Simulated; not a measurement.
## Worked sum: formation energy of the neutral Sn_i + 2 V_Si in Si (diamond, Fd-3m)

We look at the formation energy of the neutral Sn_i + 2 V_Si in Si (diamond, Fd-3m). Reaction: Sn (white tin) + 214 Si (diamond) → cell A.

A: a supercell of 216 sites of Si (diamond, Fd-3m) with two empty Si sites amid 4 Si; Sn off the lattice sites (6 Si at 2.87 Å); the closest two of these centres are 1.2 Å apart, the farthest 2.4 Å; spin state with PBE: net moment 1.9 μB a cell.

Setting: static, neutral cells (PAW) whose structures rest at the PBE level. The program runs with its default PAW set. Other levels take these structures. The lattices are those relaxed with PBE, so at other levels the solids can be strained, which adds to the spread. Larger cells are relaxed from a start prepared with the learned potential CHGNet till forces fall under 0.03 eV/Å, which some starts already meet. A dispersion term (D3(BJ), or D4 for r2SCAN) was computed beside these levels and is taken off wherever the name lacks it. The PAW files were made for PBE and serve at the other functionals too. Space groups of crystals are read within 0.01 Å. Spin-orbit coupling is left out. Spin states are those reached from the starting moments, not proven ground states. Mesh and cell size may move defect energies by 0.1 eV or more.

Total energies of the cells in eV, at zero smearing width. They compare only within one column; the weights balance every element.

| cell | atoms | weight | PBE | RPBE |
|---|---|---|---|---|
| A: Si:Sn_i + 2 V_Si | 215 | +1 | -142081.59375 | -142752.06360 |
| Sn (white tin) | 2 | −1/2 | -12048.34329 | -12065.43330 |
| Si (diamond) | 216 | −107/108 | -137331.84105 | -137999.90702 |

PBE: (-142081.59375) − 1/2 × (-12048.34329) − 107/108 × (-137331.84105) = 2.828 eV.

RPBE: (-142752.06360) − 1/2 × (-12065.43330) − 107/108 × (-137999.90702) = 2.783 eV.
